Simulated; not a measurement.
The reference is a 16-atom supercell of NbN in the rock salt structure (space group Fm-3m, No. 225; a = 4.421 Å) at its relaxed geometry.

The values are results of PBE, PAW, 420 eV (without spin-orbit coupling), not measurements.

For the base:

| Property | Result |
|---|---|
| Mean distance from the defect site to its nearest host atoms | 2.21 Å |
| Pressure | 0.1 GPa |

It is then changed as follows: a neutral N vacancy, atoms relaxed at fixed cell, starting from a slightly rattled geometry.

Estimate the effect on the mean distance from the defect site to its nearest host atoms, pressure and largest displacement of a host atom from its site in the perfect cell.

The mean distance from the defect site to its nearest host atoms shrinks by 0.06 Å to 2.15 Å; the pressure decreases by 4.13 GPa (0.1 GPa → -4.1 GPa); the largest displacement of a host atom from its site in the perfect cell amounts to 0.19 Å.

The cell is small, so the values are those of an ordered compound at a high defect concentration; dilute-limit values will differ. The relaxed defect cell has lost its cubic symmetry (Imm2). Stoichiometric rock salt NbN, held cubic in the base, is itself dynamically unstable in such static calculations, so the displacements can include a distortion of the host as well as the vacancy's own effect. The final runs are not spin-polarised. The defect cell is not spin-polarised.
